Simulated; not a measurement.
CsPbCl₃ (Pm-3m), PBE with spin-orbit coupling, rigid bands. Condition of this run: functional PBE, cell relaxed with it. Band gap 0.98 eV, N_c = 2.41e18 cm⁻³ and N_v = 2.17e18 cm⁻³ at 300 K, conductivity masses of 0.216 mₑ (electrons) and 0.203 mₑ (holes). Take k_BT = 0.02585 eV.

**Question.** A film of it is 5 nm thick. Estimate the confinement energies in an infinite well.

**Answer.** ħ²π²/(2m t²) = 0.376 eV·nm²/(m/mₑ × t²) gives 69.6 meV for electrons and 74.1 meV for holes, so the gap would widen to about 1.12 eV. Finite barriers and nonparabolic bands lower this, and with several valleys or bands the heaviest mass along the normal sets the lowest level, not this average.

**Question.** Find the intrinsic carrier density and the intrinsic Fermi level.

**Answer.** n_i = √(N_c N_v) exp(−E_g/2k_BT) = 2.29e18 × exp(−18.95) = 1.3e10 cm⁻³. The level lies (k_BT/2) ln(N_v/N_c) = -1 meV from mid-gap (positive towards the conduction band). Each 0.1 eV added to the gap lowers n_i by a factor of 6.9.

**Question.** What thermal injection velocity √(2k_BT/πm) limits a ballistic channel?

**Answer.** 1.16e7 cm/s for electrons and 1.19e7 cm/s for holes, a ratio of √(m_h/m_e) = 0.969, for dilute carriers.

Rigid bands with the computed gap; masses take one relaxation time for all states. PBE with spin-orbit coupling puts the gap of this lead halide far below the measured one, so the real intrinsic density is lower by many orders of magnitude.

CsPbCl3 (Pm-3m): a high-temperature phase held by its symmetry.
